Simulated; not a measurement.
Worked example: zone-centre phonon calculation of ZrIr3 (Pm-3m, 4 atoms in the cell).

Method: LDA (PW92), default PAW files made with PBE (plane waves).

```yaml
crystal:
  lattice:
    - [3.97156, 0.00000, 0.00000]
    - [0.00000, 3.97156, 0.00000]
    - [0.00000, 0.00000, 3.97156]
  atoms:
    - { symbol: Zr, position: [0.00000, 0.00000, 0.00000] }
    - { symbol: Ir, position: [0.50000, 0.50000, 0.00000] }
    - { symbol: Ir, position: [0.00000, 0.50000, 0.50000] }
    - { symbol: Ir, position: [0.50000, 0.00000, 0.50000] }
```

Reference input (self-consistent single point, DFT, LDA (PW92), plane waves, default PAW files made with PBE): basis.ecutwfc = 30.9 Ry; kpoints.mp_grid.grid = 8 8 8; hamiltonian.xc = lda; hamiltonian.pseudopotentials = {kind: paw} (the program's default PAW files); scf.occupations.method = fermi_dirac; scf.occupations.width = 0.0073 Ry. This run's input differs from it in these lines:

Input:
```diff
@@ -12,3 +12,3 @@
 basis:
-  ecutwfc: 30.9 Ry
+  ecutwfc: 46.3 Ry
 kpoints:
@@ -24,6 +24,4 @@
     width: 0.0073 Ry
-output:
-  forces: true
-  eigenvalues: true
-  stress: true
+phonons:
+  method: dfpt
```

Log, with long lists cut:

```
SCF iter   1: F=—  HF=-39070.601382 eV  |F-HF|=—  |Δ(HF+E_count)|=         —  Δρ=6.79e-3  dr2=2.14e-2  ethr=1.77e-3  ⟨swp⟩=5.0  Hψ=15504  notcnv=0
all-band conjugate gradients solve this SCF's bands
preconditioner: auto → Kerker (q_TF=auto, 2.731 Å⁻¹)
SCF iter   2: F=—  HF=-39070.600650 eV  |F-HF|=—  |Δ(HF+E_count)|=   7.31e-4  Δρ=3.55e-3  dr2=5.83e-3  ethr=3.40e-5  ⟨swp⟩=1.8  Hψ=6697  notcnv=0
   [... lines left out ...]
SCF iter   5: F=—  HF=-39070.599928 eV  |F-HF|=—  |Δ(HF+E_count)|=   1.04e-5  Δρ=1.31e-5  dr2=1.88e-7  ethr=2.62e-9  ⟨swp⟩=2.0  Hψ=7623  notcnv=0
SCF iter   6: F=—  HF=-39070.599928 eV  |F-HF|=—  |Δ(HF+E_count)|=   3.98e-8  Δρ=3.23e-6  dr2=8.54e-9  ethr=2.98e-10  ⟨swp⟩=2.1  Hψ=6481  notcnv=0
SCF iter   7: F=—  HF=-39070.599928 eV  |F-HF|=—  |Δ(HF+E_count)|=   2.09e-9  Δρ=6.80e-7  dr2=2.48e-10  ethr=1.36e-11  ⟨swp⟩=2.0  Hψ=7538  notcnv=0
SCF iter   8: F=-39070.599928 eV  HF=-39070.599928 eV  |F-HF|=1.46e-11  |Δ(HF+E_count)|=  3.64e-11  Δρ=1.11e-7  dr2=5.46e-12  ethr=1.00e-12  ⟨swp⟩=5.0  Hψ=23278  notcnv=0
SCF 1 converged in 8 iterations: F = -39070.599928 eV  dr2 = 5.46e-12
DFPT response loops at Γ: preconditioner auto → Kerker (q_TF=auto, 2.731 Å⁻¹) (partly filled bands, converged f_vac=0.000) …
Free energy (F): -39070.599928 eV
Internal energy: -39070.505537 eV  (E = F + TS)
E sigma→0 (E₀):  -39070.552732 eV
Entropy (-TS):   -0.094391 eV (-23.598 meV/atom)
Fermi energy:    21.689924 eV
--- Phonons (Γ-DFPT): 3 representative perturbations + reference, on 125 of 512 k-points (Σ response iterations 9) ---
  k mesh reduced under 8 symmetry operations, with k and −k counted as one. Each operation leaves every solved displacement unchanged or reverses it
  ASR residual: 1.089e-3 → 0.000e0 eV/Å²; symmetrization residual: 5.081e-6 eV/Å²
  ASR residual per site (eV/Å²): 1.12e-4 1.09e-3 1.09e-3 1.09e-3
  Γ frequencies (cm⁻¹): 0.00 0.00 0.00 124.51 124.51 124.51 126.69 126.69 126.69 189.75 189.75 189.75
  non-analytic LO–TO correction: not included (Born effective charges unavailable; polar crystals: no LO–TO splitting at Γ)
```

The run converged in 8 iterations. 

Summary of the result:
```
Property                                                                                                Result
--------------------------------------------------------  ----------------------------------------------------
Free energy E − TS (on the zero of these files)                                                 -39070.5999 eV
Fermi level (on the code's own zero)                                                                  21.69 eV
Zone-centre frequencies (cm⁻¹; negative means imaginary)  0, 0, 0, 125, 125, 125, 127, 127, 127, 190, 190, 190
```

The starting cell comes from a database of computed structures (which also holds hypothetical and non-ambient phases and stackings), without a prior relaxation at this level. Its lattice was rescaled by up to half a per cent. In LDA this cell is stretched: the reference input gives a pressure of -12.8 GPa (compression positive). The frequencies belong to this stretched cell, not to LDA's equilibrium volume. Spin polarisation is off.

Cost on one core of a shared machine: roughly 3 min.
